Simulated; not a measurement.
We look at the energy of one form of C over another. The value is E(A) − E(B), in meV per atom.

A: C (R-3c), 12 atoms in the cell; this is a structure built by hand that this text hasn't matched to a measured one, k-point mesh 12×12×12 on the run's own vectors.
```xyz
12
Lattice="0.0000 0.0000 4.1944 -4.6615 -2.6913 -1.3981 4.6615 -2.6913 -1.3981" Properties=species:S:1:pos:R:3 pbc="T T T"
C      0.6688    -1.1503     2.4440
C     -0.6688    -4.2323    -1.0459
C      3.3309    -2.6954     1.0459
C     -3.3309    -2.6872     0.3522
C      0.6618    -4.2282    -0.3522
C     -0.6618    -1.1544     1.7504
C     -3.3308    -2.6955    -1.0513
C      3.3308    -2.6871     2.4494
C     -0.6689    -1.1503     0.3468
C      0.6689    -4.2323     1.0513
C     -0.6617    -4.2282     1.7450
C      0.6617    -1.1544    -0.3468
```

B: C (graphite, P6₃/mmc), 4 atoms in the cell, k-point mesh 18×18×6 on the run's own vectors.
```xyz
4
Lattice="2.4650 0.0000 0.0000 -1.2325 2.1348 0.0000 0.0000 0.0000 6.7411" Properties=species:S:1:pos:R:3 pbc="T T T"
C      0.0000     0.0000     1.6853
C      0.0000     0.0000     5.0558
C      0.0000     1.4232     1.6853
C      1.2325     0.7116     5.0558
```

Plane-wave PAW calculations with the program, its PAW set soft_1, cutoff 420 eV, 500 eV for r2SCAN. The structures are at rest with PBE+D3(BJ); other levels are single points on them. Neutral cells; Fermi-Dirac smearing of at most 0.05 eV in the solids, energies taken to zero width. The lattices are those relaxed with PBE+D3(BJ), so at other levels the solids can be strained, which adds to the spread. A dispersion term (D3(BJ), or D4 for r2SCAN) was computed beside these levels and is taken off wherever the name lacks it. Space groups of crystals are read within 0.01 Å. No zero-point or thermal terms. The structures are the rest points that the relaxations reached, not proven lowest. No phonons were computed, so the higher form may be unstable once its symmetry is let go.

### Question
What value does PBE give?

### Answer
1159 meV/atom for A less B, so C (graphite, P6₃/mmc) (B) lies lower.

### Question
How does the value move with the functional?

### Answer
```json
[
 {"Method": "PBE+D3(BJ)", "value (meV/atom)": "1167", "less PBE": "8"},
 {"Method": "r2SCAN", "value (meV/atom)": "1221", "less PBE": "62"}
]
```

The levels shown span 62 meV/atom, from PBE (1159) to r2SCAN (1221).
